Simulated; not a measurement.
H2 on graphene, one in a 3x3 cell, energies for each (47.4 Å²). Energies are against H2(g), without zero-point or thermal terms; each row is named by its start.

Level of theory: PBE with D3(BJ) dispersion (plane waves to 420 eV, PAW).

Model: 20-atom slab, 4x4x1 mesh, Fermi-Dirac 0.05 eV, dipole correction, 1 atoms held, the rest relaxed; each run with such symmetry as its start has; no spin, no spin-orbit, no U.

A negative adsorption energy means that the adsorbate is more stable on the surface than in its reference. Starts that drift may end in the same place. Heights count from the host atoms within 0.3 Å of the top one.

```csv
starting site,E_ads (eV),height (Å),nearest host atom (Å),bonded to,Δ work function (eV),lateral drift (Å)
top C,-0.06,3.17,C 3.20,none within bonding distance,0.01,0.2
hollow beside C,-0.06,3.02,C 3.22,none within bonding distance,0.02,0.6
hollow C-C-C-C-C-C,-0.06,3.00,C 3.19,none within bonding distance,0.02,0.0
```
